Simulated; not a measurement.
```
CELL_PARAMETERS angstrom
      7.47661     0.00000     0.00000
     -1.86915     3.23747     0.00000
      0.00000     0.00000     6.14256
ATOMIC_POSITIONS crystal
  Zn 0.33333 0.33333 0.99952
  Zn 0.16667 0.66667 0.49952
  S  0.33333 0.33333 0.62568
  S  0.16667 0.66667 0.12568
  Zn 0.83333 0.33333 0.99952
  Zn 0.66667 0.66667 0.49952
  S  0.83333 0.33333 0.62568
  S  0.66667 0.66667 0.12568
```

The cell was generated from a structure type, relaxed within its symmetry, and need not be the phase found at ambient conditions. The polar cell is repeated 2×1×1, so that parts of it can switch one after another.

**Question.** A climbing-image nudged elastic band (LDA nine images) joins this polar cell to its inverse; the largest ionic move is 0.77 Å. What barrier does it give, and what lies along the path?

**Answer.** 120 meV/atom at a first-order saddle of symmetry Pm, 3.06 Å along a path of 4.53 Å; the middle image has symmetry Pm and the path passes a local minimum 71 meV/atom above the start. The switched polarisation is 130 μC/cm². The cell is clamped and the switching is periodic in it; domain walls, strain relief and fields are absent. Other reversal paths can lie lower, and the path does not show that the crystal can be switched.
